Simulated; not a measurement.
Consider SnS in the GeS type structure (space group Pnma, No. 62; a = 11.155 Å, b = 4.000 Å, c = 4.261 Å).

The values are results of PBE-D3(BJ), PAW, 420 eV (no spin-orbit coupling), not measurements.

Base values:

The volume per atom is 23.77 Å³.

Now apply this change: the layers are restacked (one layer a cell, next layer not shifted, start Pmn2_1; a/√3 is a third of the long diagonal of a hexagonal layer's cell, and shifts in brackets are in units of the in-plane vectors) and relaxed.

Starting cell:

```yaml
crystal:
  lattice:
    - [-3.99977, 0.00000, 0.00000]
    - [0.00000, -4.26144, 0.00000]
    - [0.00000, 0.00000, 5.57748]
  atoms:
    - { symbol: Sn, position: [0.25000, 0.11182, 0.00000] }
    - { symbol: S, position: [0.75000, 0.52473, 0.05744] }
    - { symbol: S, position: [0.25000, 0.02473, 0.46893] }
    - { symbol: Sn, position: [0.75000, 0.61182, 0.52637] }
```

Question: How does this affect the energy relative to the base and volume per atom?

Answer: The energy grows by 44 meV/atom; the volume per atom increases by 0.27 Å³, from 23.77 Å³ to 24.04 Å³. The layers don't survive the relaxation: they merge into a nearly rock-salt structure, with six S neighbours around each Sn instead of three, so these changes are not those of restacking intact layers.

Whether these cells are dynamically stable was not tested. The D3 term's C6 switches between coordination references near this geometry, which can add small steps to energies.
